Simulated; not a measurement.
The parent structure is HfS2 in the CdI2 type structure (space group P-3m1, No. 164; a = 3.606 Å, c = 5.768 Å; layered, stacked along the Cartesian z axis). Axes: x lies along a and z along c of the hexagonal cell.

The values are results of PBE-D3(BJ) (PAW, scalar-relativistic without spin-orbit coupling), not measurements.

Modification: uniaxial strain ε_xx = +0.50 %, all other strain components held at zero; the atoms relax in the strained cell.

Question: Predict the stress tensor and what it implies for the stiffness.

Answer: Stress of the strained cell less that of the base (GPa, compression positive):
```
  -0.71    0.00    0.00
   0.00   -0.12    0.03
   0.00    0.03   -0.03
```

Then −Δσ_ii/ε with ε = 0.0050 gives relaxed-ion elastic constants: C11 ≈ 142 GPa.

No phonon test of stability was made.
